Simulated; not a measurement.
Antifluorite K2Te, treated with r²SCANh (PAW).

Run with plane-wave cutoff 520 eV, 6×6×6 k mesh, Fermi–Dirac smearing 0.01 eV, scalar-relativistic PAW data made under PBE.

Pressure at four volumes; x = ln(V/45.543 Å³). One pressure is withheld.

```
V (Å³/atom)        x  P (GPa)
-----------  -------  -------
43.266       -0.0513        ?
44.379       -0.0259    0.392
45.543        0.0000   -0.003
47.820        0.0488   -0.632
```

**Question.** Pass a parabola P(x) through the three rows shown, estimate the bulk modulus and its pressure derivative near zero pressure, and predict the withheld pressure.

**Answer.** Slopes between the rows: (-0.003 − (0.392))/(0.0000 − (-0.0259)) = -15.25 and (-0.632 − (-0.003))/(0.0488 − (0.0000)) = -12.89 GPa. Their difference over the span 0.0747 is c = 2.36/0.0747 = 31.6 GPa, so P(x) = 0.392 + (-15.25)(x − (-0.0259)) + 31.6 (x − (-0.0259))(x − (0.0000)). At the middle row B = −dP/dx = −[-15.25 + 31.6 × 0.0259] = 14.4 GPa, and B′ = dB/dP = 2c/B = 4.4. At x = -0.0513 the parabola gives 0.821 GPa; the run gives 0.824 GPa. The Birch–Murnaghan fit to the energies at all volumes has B0 = 14.4 GPa and B′ = 4.4.

Note: the relaxation could not lower the start's symmetry, so the cell can be a saddle point above a distorted one.

Spin–orbit coupling is not included.
